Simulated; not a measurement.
# Step by step: formation energy of the neutral N_C + V_C in C (diamond, Fd-3m)

We look at the formation energy of the neutral N_C + V_C in C (diamond, Fd-3m). Reaction: 62 C (diamond) + 1/2 N2 (gas) → cell A.

A: a supercell of 64 sites of C (diamond, Fd-3m) with one empty C site amid 3 C and the N; N on a C site (3 C at 1.48 Å); the closest two of these centres are 1.7 Å apart; an odd number of electrons; spin state with PBE: moments up on 2 and down on 1 atoms, net moment 1.0 μB a cell.

Method: PAW, neutral cells at 0 K with nuclei at rest, on structures from PBE. The program runs with its PAW set soft_1. Other levels take these structures. The lattices are those relaxed with PBE, so at other levels the solids can be strained. Larger cells are relaxed from a start prepared with the learned potential CHGNet, on a coarser mesh till forces fall under 0.03 eV/Å, which some starts already meet. A dispersion term (D3(BJ), or D4 for r2SCAN) was computed beside these levels and is taken off wherever the name lacks it. Spin states are those reached from the starting moments, not proven ground states. Mesh and cell size may move defect energies by 0.1 eV or more.

Total energies of the cells in eV, at zero smearing width. They compare only within one column; the weights balance every element.

| cell | atoms | weight | r2SCAN |
|---|---|---|---|
| A: C:N_C + V_C | 63 | +1 | -15975.21568 |
| C (diamond) | 64 | −31/32 | -16099.37462 |
| N2 (gas) | 2 | −1/2 | -769.62317 |

r2SCAN: (-15975.21568) − 31/32 × (-16099.37462) − 1/2 × (-769.62317) = 5.865 eV.
